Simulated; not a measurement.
Take Sr in the fcc (Cu type) structure (space group Fm-3m, No. 225; a = 6.0289 Å) as the base. Axes: x, y, z lie along the cube axes.

Method: Kohn–Sham DFT with the PBE functional, run with PAW and 420 eV plane waves, without spin-orbit coupling.

Base values:

| Item | Result |
|---|---|
| Pressure | 0.0 GPa |
| Volume per atom | 54.78 Å³ |

It is then changed as follows: biaxial strain +1.00 %, plane normal [001], relaxed out of plane (Cartesian); in-plane vectors clamped, the third vector and the atoms free.

Question: Predict the new energy relative to the base, pressure and volume per atom.

Answer: The energy goes up by 0.3 meV/atom; the pressure (mean of the normal stresses, compression positive) stays essentially unchanged (0.0 GPa against -0.1 GPa); the volume per atom grows by 0.323 Å³ (54.78 Å³ → 55.11 Å³).

Whether these cells are dynamically stable was not tested.
